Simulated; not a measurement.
Subject: the energy change from cell B to cell A (4 Li taken out). Reaction: cell B → cell A + 4 Li (bcc). A negative value means that the right-hand side lies lower.

Cell A: a cell of composition Li19Nb25O72, 4.56 g/cm³, strained in plane, with a, b and their angle held at those of LiNbO3 (R3c); spin state with PBE: run without spin, k-point mesh 3×3×2.
```yaml
crystal:
  lattice:
    - [10.37968, 0.00000, 0.01394]
    - [-5.18984, 8.98908, -0.01099]
    - [0.01882, -0.00627, 14.07870]
  atoms:
    - { symbol: Li, position: [0.33299, 0.16857, 0.05487] }
    - { symbol: Li, position: [0.99709, 0.99935, 0.22217] }
    - { symbol: Li, position: [0.16175, 0.33275, 0.38192] }
    - { symbol: Li, position: [0.99881, 0.99087, 0.72049] }
    - { symbol: Nb, position: [0.98906, 0.99661, 0.00366] }
    - { symbol: Nb, position: [0.17228, 0.33294, 0.16876] }
    - { symbol: Nb, position: [0.33345, 0.16429, 0.33346] }
    - { symbol: Nb, position: [0.00784, 0.00387, 0.49800] }
    - { symbol: Nb, position: [0.15112, 0.32952, 0.66914] }
    - { symbol: Nb, position: [0.31343, 0.15937, 0.84052] }
    - { symbol: O, position: [0.18809, 0.49670, 0.26984] }
    - { symbol: O, position: [0.30962, 0.31256, 0.26770] }
    - { symbol: O, position: [0.00349, 0.19160, 0.27041] }
    - { symbol: O, position: [0.01968, 0.35696, 0.10522] }
    - { symbol: O, position: [0.14357, 0.16268, 0.10381] }
    - { symbol: O, position: [0.33871, 0.48168, 0.10423] }
    - { symbol: O, position: [0.01966, 0.16508, 0.60005] }
    - { symbol: O, position: [0.12867, 0.47263, 0.60566] }
    - { symbol: O, position: [0.34472, 0.37828, 0.61127] }
    - { symbol: O, position: [0.34915, 0.01714, 0.42877] }
    - { symbol: O, position: [0.48147, 0.33183, 0.43158] }
    - { symbol: O, position: [0.16896, 0.14957, 0.43085] }
    - { symbol: O, position: [0.36515, 0.32730, 0.93828] }
    - { symbol: O, position: [0.46725, 0.13750, 0.93557] }
    - { symbol: O, position: [0.16810, 0.02583, 0.93615] }
    - { symbol: O, position: [0.18183, 0.18549, 0.76612] }
    - { symbol: O, position: [0.33045, 0.50209, 0.76868] }
    - { symbol: O, position: [0.00147, 0.31453, 0.76780] }
    - { symbol: Li, position: [0.33728, 0.66893, 0.05641] }
    - { symbol: Li, position: [0.00203, 0.49934, 0.22339] }
    - { symbol: Li, position: [0.16376, 0.83242, 0.38028] }
    - { symbol: Li, position: [0.00501, 0.50814, 0.71345] }
    - { symbol: Li, position: [0.16861, 0.83803, 0.88767] }
    - { symbol: Nb, position: [0.00675, 0.49151, 0.00591] }
    - { symbol: Nb, position: [0.16615, 0.83340, 0.16572] }
    - { symbol: Nb, position: [0.33361, 0.66898, 0.33462] }
    - { symbol: Nb, position: [0.00709, 0.50758, 0.49885] }
    - { symbol: Nb, position: [0.16721, 0.83747, 0.66665] }
    - { symbol: Nb, position: [0.33614, 0.68227, 0.84194] }
    - { symbol: O, position: [0.18552, 0.99555, 0.26806] }
    - { symbol: O, position: [0.30977, 0.81287, 0.26785] }
    - { symbol: O, position: [0.00331, 0.69043, 0.27042] }
    - { symbol: O, position: [0.01745, 0.85297, 0.10272] }
    - { symbol: O, position: [0.14459, 0.66167, 0.10447] }
    - { symbol: O, position: [0.33662, 0.98058, 0.10272] }
    - { symbol: O, position: [0.02155, 0.66254, 0.60410] }
    - { symbol: O, position: [0.12790, 0.97247, 0.60600] }
    - { symbol: O, position: [0.34084, 0.87260, 0.60525] }
    - { symbol: O, position: [0.34907, 0.51557, 0.43116] }
    - { symbol: O, position: [0.47869, 0.83072, 0.43286] }
    - { symbol: O, position: [0.16814, 0.65033, 0.43017] }
    - { symbol: O, position: [0.35379, 0.82938, 0.93659] }
    - { symbol: O, position: [0.47675, 0.64686, 0.93790] }
    - { symbol: O, position: [0.17478, 0.53234, 0.93840] }
    - { symbol: O, position: [0.18838, 0.68960, 0.77075] }
    - { symbol: O, position: [0.30767, 0.99801, 0.77298] }
    - { symbol: O, position: [0.00260, 0.81105, 0.77469] }
    - { symbol: Li, position: [0.83485, 0.16500, 0.05813] }
    - { symbol: Li, position: [0.49956, 0.99934, 0.22065] }
    - { symbol: Li, position: [0.67037, 0.33281, 0.38895] }
    - { symbol: Li, position: [0.83043, 0.16848, 0.54146] }
    - { symbol: Li, position: [0.49024, 0.99744, 0.71943] }
    - { symbol: Nb, position: [0.50673, 0.01204, 0.00241] }
    - { symbol: Nb, position: [0.66832, 0.33637, 0.16815] }
    - { symbol: Nb, position: [0.83167, 0.16571, 0.33458] }
    - { symbol: Nb, position: [0.49000, 0.99471, 0.49712] }
    - { symbol: Nb, position: [0.66896, 0.31818, 0.66997] }
    - { symbol: Nb, position: [0.83521, 0.17314, 0.83890] }
    - { symbol: O, position: [0.68683, 0.49507, 0.27063] }
    - { symbol: O, position: [0.80846, 0.31327, 0.27086] }
    - { symbol: O, position: [0.50275, 0.18853, 0.26819] }
    - { symbol: O, position: [0.52045, 0.35790, 0.10600] }
    - { symbol: O, position: [0.64375, 0.16180, 0.10291] }
    - { symbol: O, position: [0.83812, 0.48020, 0.10438] }
    - { symbol: O, position: [0.52788, 0.15957, 0.60355] }
    - { symbol: O, position: [0.63404, 0.47630, 0.61280] }
    - { symbol: O, position: [0.83412, 0.35612, 0.60034] }
    - { symbol: O, position: [0.85491, 0.02562, 0.43792] }
    - { symbol: O, position: [0.97586, 0.33226, 0.43637] }
    - { symbol: O, position: [0.66828, 0.14518, 0.43716] }
    - { symbol: O, position: [0.86281, 0.32531, 0.93834] }
    - { symbol: O, position: [0.96151, 0.13524, 0.93848] }
    - { symbol: O, position: [0.66826, 0.02253, 0.93478] }
    - { symbol: O, position: [0.68394, 0.18557, 0.76905] }
    - { symbol: O, position: [0.81694, 0.49744, 0.76770] }
    - { symbol: O, position: [0.49630, 0.32836, 0.76565] }
    - { symbol: Li, position: [0.83107, 0.66255, 0.05736] }
    - { symbol: Li, position: [0.50177, 0.50032, 0.22018] }
    - { symbol: Li, position: [0.66945, 0.83486, 0.38973] }
    - { symbol: Li, position: [0.83052, 0.66484, 0.55435] }
    - { symbol: Nb, position: [0.50357, 0.50542, 0.71565] }
    - { symbol: Li, position: [0.66925, 0.83365, 0.88884] }
    - { symbol: Nb, position: [0.50200, 0.50046, 0.00136] }
    - { symbol: Nb, position: [0.66177, 0.82961, 0.16970] }
    - { symbol: Nb, position: [0.83357, 0.66618, 0.33524] }
    - { symbol: Nb, position: [0.49218, 0.49376, 0.49417] }
    - { symbol: Nb, position: [0.67981, 0.85358, 0.66893] }
    - { symbol: Nb, position: [0.84733, 0.65365, 0.84418] }
    - { symbol: O, position: [0.68594, 0.99584, 0.27042] }
    - { symbol: O, position: [0.80894, 0.81290, 0.27342] }
    - { symbol: O, position: [0.50501, 0.69022, 0.27012] }
    - { symbol: O, position: [0.51995, 0.85553, 0.10436] }
    - { symbol: O, position: [0.64386, 0.66159, 0.10702] }
    - { symbol: O, position: [0.83891, 0.97984, 0.10665] }
    - { symbol: O, position: [0.53339, 0.65886, 0.61500] }
    - { symbol: O, position: [0.64629, 0.98161, 0.59935] }
    - { symbol: O, position: [0.83826, 0.85837, 0.60458] }
    - { symbol: O, position: [0.85242, 0.52615, 0.43951] }
    - { symbol: O, position: [0.97783, 0.83050, 0.43581] }
    - { symbol: O, position: [0.66870, 0.64679, 0.44016] }
    - { symbol: O, position: [0.85306, 0.82970, 0.93635] }
    - { symbol: O, position: [0.97881, 0.64531, 0.93890] }
    - { symbol: O, position: [0.67748, 0.53689, 0.94139] }
    - { symbol: O, position: [0.67334, 0.67128, 0.77355] }
    - { symbol: O, position: [0.80963, 0.99403, 0.77212] }
    - { symbol: O, position: [0.50543, 0.81500, 0.77179] }
```

Cell B: a cell of composition Li23Nb25O72, 4.61 g/cm³, strained in plane, with a, b and their angle held at those of LiNbO3 (R3c); metallic (partly filled levels) with PBE; spin state with PBE: run without spin, k-point mesh 3×3×2.
```xyz
120
Lattice="10.3797 0.0000 0.0000 -5.1898 8.9891 0.0000 0.0000 0.0000 14.0178" Properties=species:S:1:pos:R:3 pbc="T T T"
Li     2.5546     1.5111     0.7675
Li     0.0091     0.0099     3.1304
Li     0.0082     2.9979     5.4350
Li     2.5815     1.4831     7.7419
Li     0.0372    -0.0116    10.1012
Li     0.0152     2.9677    12.4805
Nb     5.1863     8.9142     0.0954
Nb     0.0227     3.0101     2.3588
Nb     2.6119     1.5331     4.7132
Nb     5.1832     8.9690     7.0036
Nb    -0.1882     2.9326     9.4341
Nb     2.5497     1.4284    11.7481
O     -0.6524     4.4561     3.7849
O      1.5757     2.8189     3.7760
O     -0.9441     1.7031     3.7779
O     -1.6527     3.2084     1.4459
O      0.6229     1.4760     1.4296
O      1.0095     4.3370     1.4577
O     -0.6946     1.4365     8.4463
O     -1.0028     4.3329     8.4512
O      1.6235     3.1449     8.5162
O      3.5259     0.1909     6.1139
O      3.2279     2.9279     6.1249
O      0.9956     1.3149     6.1228
O      1.9403     2.9645    13.1399
O      4.1784     1.3467    13.1014
O      1.6365     0.2355    13.1042
O      0.9357     1.7178    10.7996
O      0.7831     4.5000    10.7472
O     -1.5746     2.8337    10.8036
Li     0.0314     6.0212     0.7675
Li    -2.6081     4.4975     3.1304
Li    -2.5949     7.4909     5.4193
Li    -0.0064     6.0119     7.7419
Li    -2.6035     4.5325    10.1012
Li    -2.5949     7.4909    12.4419
Nb    -2.5283     4.5289     0.0954
Nb    -2.5949     7.4909     2.4416
Nb     0.0217     5.9606     4.7132
Nb    -2.5742     4.4988     7.0036
Nb    -2.5949     7.4909     9.3349
Nb    -0.0378     6.0667    11.7481
O     -3.2226     8.9690     3.7702
O     -1.0010     7.2954     3.7702
O     -3.5612     6.2083     3.7702
O     -4.2295     7.7015     1.4117
O     -1.9601     5.9700     1.4117
O     -1.5952     8.8012     1.4117
O     -3.2316     5.9439     8.4626
O     -3.6164     8.8158     8.4626
O     -0.9368     7.7130     8.4626
O      0.9217     4.7297     6.1249
O      0.6409     7.4694     6.1228
O     -1.5976     5.8401     6.1139
O     -0.6143     7.4541    13.1042
O      1.5972     5.8264    13.1399
O     -0.9229     4.6971    13.1014
O     -1.6541     6.2018    10.7892
O     -1.9489     8.9502    10.7892
O     -4.1817     7.3207    10.7892
Li     7.7848     1.4982     0.8798
Li     5.1939    -0.0129     3.1304
Li     5.1844     3.0026     5.4350
Li     7.7848     1.4982     7.6481
Li     5.1612    -0.0264    10.1012
Li     5.2071     3.0239    12.4805
Nb     5.1268     0.0405     0.0954
Nb     5.1666     3.0091     2.3588
Nb     7.7848     1.4982     4.6610
Nb     5.1758     0.0159     7.0036
Nb     5.3391     2.8652     9.4341
Nb     7.7848     1.4982    11.9364
O      4.5556     4.4497     3.7760
O      6.7819     2.8253     3.7779
O      4.2518     1.7015     3.7849
O      3.5241     3.2003     1.4577
O      5.8326     1.4590     1.4459
O      6.1951     4.2960     1.4296
O      4.5338     1.4597     8.4512
O      4.2495     4.3281     8.5162
O      6.8880     3.1748     8.4463
O      8.7225     0.2045     6.1134
O      8.4363     2.9571     6.1134
O      6.1956     1.3329     6.1134
O      7.1686     2.9760    13.1124
O      9.3727     1.2929    13.1124
O      6.8130     0.2257    13.1124
O      6.1180     1.7141    10.8036
O      5.8293     4.4460    10.7996
O      3.4961     2.9227    10.7472
Li     5.1988     5.9513     0.7675
Li     2.5949     4.4945     3.0766
Li     2.5922     7.4831     5.4350
Li     5.2096     5.9887     7.7419
Nb     2.5949     4.4945     9.7563
Li     2.5625     7.4921    12.4805
Nb     2.5949     4.4945    -0.0013
Nb     2.5955     7.4643     2.3588
Nb     5.1512     5.9900     4.7132
Nb     2.5949     4.4945     7.0702
Nb     2.6338     7.6857     9.4341
Nb     5.2729     5.9885    11.7481
O      1.9470     8.9552     3.7779
O      4.1853     7.3260     3.7849
O      1.6534     6.2150     3.7760
O      0.9668     7.7117     1.4296
O      3.2512     5.9464     1.4577
O      3.6049     8.8162     1.4459
O      1.9118     6.0107     8.5162
O      1.5913     8.8724     8.4463
O      4.2537     7.6911     8.4512
O      6.1482     4.6993     6.1228
O      5.8565     7.4526     6.1139
O      3.6352     5.8261     6.1249
O      4.5293     7.4398    13.1014
O      6.7626     5.7940    13.1042
O      4.2473     4.6927    13.1399
O      3.5056     6.0609    10.7472
O      3.2413     8.9358    10.8036
O      1.0198     7.3199    10.7996
```

Reference: Li (bcc, Im-3m), 1 atom in the cell, k-point mesh 24×24×24 on the run's own vectors. Conventional cell: a = b = c = 3.4393 Å, α = β = γ = 90.00°.

All numbers come from an electronic-structure code, plane waves with PAW, the program's default PAW set, cutoff 420 eV, 500 eV for r2SCAN. The structures are at rest with PBE, within the held lattices; other levels are single points on them. HSE06 runs on coarser k-point meshes, mended by the PBE difference between the two meshes. Some cells are metallic or hold partly filled levels, where a hybrid on a coarse mesh is less sure. Neutral cells; Fermi-Dirac smearing of at most 0.10 eV in the solids, energies taken to zero width. The lattices are those relaxed with PBE or held as stated, so at other levels the solids can be strained, which adds to the spread. Larger cells are relaxed from a start prepared with the learned potential CHGNet, on a coarser mesh till forces fall under 0.03 eV/Å, which some starts already meet. A dispersion term (D3(BJ), or D4 for r2SCAN) was computed beside these levels and is taken off wherever the name lacks it. The PAW files were made for PBE and serve at the other functionals too. Space groups of crystals are read within 0.01 Å. Nuclei at rest; no vibrational terms. No structure search was made; lower ones may exist. The d electrons get no Hubbard U. No correction for cell size.

Give the value at the level PBE.

7.05 eV, for cell B → cell A + 4 Li (bcc).

What do the other levels give, and how wide is the spread?


```csv
Method,value (eV),less PBE
r2SCAN,7.88,0.83
HSE06,6.78,-0.27
```

The levels shown span 1.10 eV, from HSE06 (6.78) to r2SCAN (7.88).
